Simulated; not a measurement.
**A computed series for CsBr: response to strain**

Base system: CsBr in the CsCl type structure (space group Pm-3m, No. 221).

```
CELL_PARAMETERS angstrom
      4.24203     0.00000     0.00000
      0.00000     4.24203     0.00000
      0.00000     0.00000     4.24203
ATOMIC_POSITIONS crystal
  Cs 0.00000 0.00000 0.00000
  Br 0.50000 0.50000 0.50000
```

Cartesian axes are those of the cell as printed.

Strains are applied to the cell and any free atomic positions relax; under biaxial strain the out-of-plane vector relaxes too.

Method: plane-wave PAW DFT at the PBEsol level (unnamed code 420 eV), no spin-orbit coupling.

Candidates:
(a) biaxial strain +1.34 %, plane normal [110], relaxed out of plane
(b) biaxial strain +4.18 %, plane normal [001], relaxed out of plane
(c) biaxial strain +2.95 %, plane normal [110], relaxed out of plane
(d) biaxial strain −1.75 %, plane normal [110], relaxed out of plane
(e) strain tensor (xx, yy, zz, yz, xz, xy) = (−0.01, +1.70, +0.65, +0.53, +1.31, +1.30) %

For the base:

- Band gap = 4.45 eV

Order them by band gap, lowest first.

(b) biaxial strain +4.18 %, plane normal [001], relaxed out of plane (4.02 eV), (c) biaxial strain +2.95 %, plane normal [110], relaxed out of plane (4.26 eV), (e) strain tensor (xx, yy, zz, yz, xz, xy) = (−0.01, +1.70, +0.65, +0.53, +1.31, +1.30) % (4.33 eV), (a) biaxial strain +1.34 %, plane normal [110], relaxed out of plane (4.36 eV), (d) biaxial strain −1.75 %, plane normal [110], relaxed out of plane (4.49 eV)

No phonon test of stability was made.
